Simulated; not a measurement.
Start of a relaxation of Bi2Te3 (tetradymite start, 60-atom cell) (held in this type by symmetry, stable or not):

```yaml
crystal:
  lattice:
    - [8.86000, 0.00000, 0.00000]
    - [-4.43000, 7.67299, 0.00000]
    - [0.00000, 0.00000, 30.60000]
  atoms:
    - { symbol: Bi, position: [0.00000, 0.00000, 0.40000] }
    - { symbol: Bi, position: [0.00000, 0.50000, 0.40000] }
    - { symbol: Bi, position: [0.50000, 0.00000, 0.40000] }
    - { symbol: Bi, position: [0.50000, 0.50000, 0.40000] }
    - { symbol: Bi, position: [0.33333, 0.16667, 0.73333] }
    - { symbol: Bi, position: [0.33333, 0.66667, 0.73333] }
    - { symbol: Bi, position: [0.16667, 0.33333, 0.06667] }
    - { symbol: Bi, position: [0.16667, 0.83333, 0.06667] }
    - { symbol: Bi, position: [0.83333, 0.16667, 0.73333] }
    - { symbol: Bi, position: [0.83333, 0.66667, 0.73333] }
    - { symbol: Bi, position: [0.66667, 0.33333, 0.06667] }
    - { symbol: Bi, position: [0.66667, 0.83333, 0.06667] }
    - { symbol: Bi, position: [0.00000, 0.00000, 0.60000] }
    - { symbol: Bi, position: [0.00000, 0.50000, 0.60000] }
    - { symbol: Bi, position: [0.50000, 0.00000, 0.60000] }
    - { symbol: Bi, position: [0.50000, 0.50000, 0.60000] }
    - { symbol: Bi, position: [0.33333, 0.16667, 0.93333] }
    - { symbol: Bi, position: [0.33333, 0.66667, 0.93333] }
    - { symbol: Bi, position: [0.16667, 0.33333, 0.26667] }
    - { symbol: Bi, position: [0.16667, 0.83333, 0.26667] }
    - { symbol: Bi, position: [0.83333, 0.16667, 0.93333] }
    - { symbol: Bi, position: [0.83333, 0.66667, 0.93333] }
    - { symbol: Bi, position: [0.66667, 0.33333, 0.26667] }
    - { symbol: Bi, position: [0.66667, 0.83333, 0.26667] }
    - { symbol: Te, position: [0.00000, 0.00000, 0.00000] }
    - { symbol: Te, position: [0.00000, 0.50000, 0.00000] }
    - { symbol: Te, position: [0.50000, 0.00000, 0.00000] }
    - { symbol: Te, position: [0.50000, 0.50000, 0.00000] }
    - { symbol: Te, position: [0.33333, 0.16667, 0.33333] }
    - { symbol: Te, position: [0.33333, 0.66667, 0.33333] }
    - { symbol: Te, position: [0.16667, 0.33333, 0.66667] }
    - { symbol: Te, position: [0.16667, 0.83333, 0.66667] }
    - { symbol: Te, position: [0.83333, 0.16667, 0.33333] }
    - { symbol: Te, position: [0.83333, 0.66667, 0.33333] }
    - { symbol: Te, position: [0.66667, 0.33333, 0.66667] }
    - { symbol: Te, position: [0.66667, 0.83333, 0.66667] }
    - { symbol: Te, position: [0.00000, 0.00000, 0.21100] }
    - { symbol: Te, position: [0.00000, 0.50000, 0.21100] }
    - { symbol: Te, position: [0.50000, 0.00000, 0.21100] }
    - { symbol: Te, position: [0.50000, 0.50000, 0.21100] }
    - { symbol: Te, position: [0.33333, 0.16667, 0.54433] }
    - { symbol: Te, position: [0.33333, 0.66667, 0.54433] }
    - { symbol: Te, position: [0.16667, 0.33333, 0.87767] }
    - { symbol: Te, position: [0.16667, 0.83333, 0.87767] }
    - { symbol: Te, position: [0.83333, 0.16667, 0.54433] }
    - { symbol: Te, position: [0.83333, 0.66667, 0.54433] }
    - { symbol: Te, position: [0.66667, 0.33333, 0.87767] }
    - { symbol: Te, position: [0.66667, 0.83333, 0.87767] }
    - { symbol: Te, position: [0.00000, 0.00000, 0.78900] }
    - { symbol: Te, position: [0.00000, 0.50000, 0.78900] }
    - { symbol: Te, position: [0.50000, 0.00000, 0.78900] }
    - { symbol: Te, position: [0.50000, 0.50000, 0.78900] }
    - { symbol: Te, position: [0.33333, 0.16667, 0.12233] }
    - { symbol: Te, position: [0.33333, 0.66667, 0.12233] }
    - { symbol: Te, position: [0.16667, 0.33333, 0.45567] }
    - { symbol: Te, position: [0.16667, 0.83333, 0.45567] }
    - { symbol: Te, position: [0.83333, 0.16667, 0.12233] }
    - { symbol: Te, position: [0.83333, 0.66667, 0.12233] }
    - { symbol: Te, position: [0.66667, 0.33333, 0.45567] }
    - { symbol: Te, position: [0.66667, 0.83333, 0.45567] }
```

These are PBE+D3(BJ) (plane waves to 420 eV, PAW) values and carry that method's errors. Spin–orbit coupling is left out. Its k-point mesh 3×3×1, Fermi–Dirac width 0.01 eV.

Held fixed: nothing of the cell; free forces relaxed under 0.03 eV/Å.

### Question
What does it relax into, and how much energy is released?

### Answer
The energy falls by 0.242 eV, and the end has space group R-3m, which the start had and the run cannot lower.

```yaml
crystal:
  lattice:
    - [8.76902, 0.00000, 0.00000]
    - [-4.38451, 7.59419, 0.00000]
    - [0.00000, 0.00000, 30.34945]
  atoms:
    - { symbol: Bi, position: [0.00000, 0.00000, 0.40001] }
    - { symbol: Bi, position: [0.00000, 0.50000, 0.40001] }
    - { symbol: Bi, position: [0.50000, 0.00000, 0.40001] }
    - { symbol: Bi, position: [0.50000, 0.50000, 0.40001] }
    - { symbol: Bi, position: [0.33333, 0.16667, 0.73335] }
    - { symbol: Bi, position: [0.33333, 0.66667, 0.73335] }
    - { symbol: Bi, position: [0.16667, 0.33333, 0.06668] }
    - { symbol: Bi, position: [0.16667, 0.83333, 0.06668] }
    - { symbol: Bi, position: [0.83333, 0.16667, 0.73335] }
    - { symbol: Bi, position: [0.83333, 0.66667, 0.73335] }
    - { symbol: Bi, position: [0.66667, 0.33333, 0.06668] }
    - { symbol: Bi, position: [0.66667, 0.83333, 0.06668] }
    - { symbol: Bi, position: [0.00000, 0.00000, 0.59999] }
    - { symbol: Bi, position: [0.00000, 0.50000, 0.59999] }
    - { symbol: Bi, position: [0.50000, 0.00000, 0.59999] }
    - { symbol: Bi, position: [0.50000, 0.50000, 0.59999] }
    - { symbol: Bi, position: [0.33333, 0.16667, 0.93332] }
    - { symbol: Bi, position: [0.33333, 0.66667, 0.93332] }
    - { symbol: Bi, position: [0.16667, 0.33333, 0.26665] }
    - { symbol: Bi, position: [0.16667, 0.83333, 0.26665] }
    - { symbol: Bi, position: [0.83333, 0.16667, 0.93332] }
    - { symbol: Bi, position: [0.83333, 0.66667, 0.93332] }
    - { symbol: Bi, position: [0.66667, 0.33333, 0.26665] }
    - { symbol: Bi, position: [0.66667, 0.83333, 0.26665] }
    - { symbol: Te, position: [0.00000, 0.00000, 0.00000] }
    - { symbol: Te, position: [0.00000, 0.50000, 0.00000] }
    - { symbol: Te, position: [0.50000, 0.00000, 0.00000] }
    - { symbol: Te, position: [0.50000, 0.50000, 0.00000] }
    - { symbol: Te, position: [0.33333, 0.16667, 0.33333] }
    - { symbol: Te, position: [0.33333, 0.66667, 0.33333] }
    - { symbol: Te, position: [0.16667, 0.33333, 0.66667] }
    - { symbol: Te, position: [0.16667, 0.83333, 0.66667] }
    - { symbol: Te, position: [0.83333, 0.16667, 0.33333] }
    - { symbol: Te, position: [0.83333, 0.66667, 0.33333] }
    - { symbol: Te, position: [0.66667, 0.33333, 0.66667] }
    - { symbol: Te, position: [0.66667, 0.83333, 0.66667] }
    - { symbol: Te, position: [0.00000, 0.00000, 0.20954] }
    - { symbol: Te, position: [0.00000, 0.50000, 0.20954] }
    - { symbol: Te, position: [0.50000, 0.00000, 0.20954] }
    - { symbol: Te, position: [0.50000, 0.50000, 0.20954] }
    - { symbol: Te, position: [0.33333, 0.16667, 0.54287] }
    - { symbol: Te, position: [0.33333, 0.66667, 0.54287] }
    - { symbol: Te, position: [0.16667, 0.33333, 0.87621] }
    - { symbol: Te, position: [0.16667, 0.83333, 0.87621] }
    - { symbol: Te, position: [0.83333, 0.16667, 0.54287] }
    - { symbol: Te, position: [0.83333, 0.66667, 0.54287] }
    - { symbol: Te, position: [0.66667, 0.33333, 0.87621] }
    - { symbol: Te, position: [0.66667, 0.83333, 0.87621] }
    - { symbol: Te, position: [0.00000, 0.00000, 0.79046] }
    - { symbol: Te, position: [0.00000, 0.50000, 0.79046] }
    - { symbol: Te, position: [0.50000, 0.00000, 0.79046] }
    - { symbol: Te, position: [0.50000, 0.50000, 0.79046] }
    - { symbol: Te, position: [0.33333, 0.16667, 0.12379] }
    - { symbol: Te, position: [0.33333, 0.66667, 0.12379] }
    - { symbol: Te, position: [0.16667, 0.33333, 0.45713] }
    - { symbol: Te, position: [0.16667, 0.83333, 0.45713] }
    - { symbol: Te, position: [0.83333, 0.16667, 0.12379] }
    - { symbol: Te, position: [0.83333, 0.66667, 0.12379] }
    - { symbol: Te, position: [0.66667, 0.33333, 0.45713] }
    - { symbol: Te, position: [0.66667, 0.83333, 0.45713] }
```
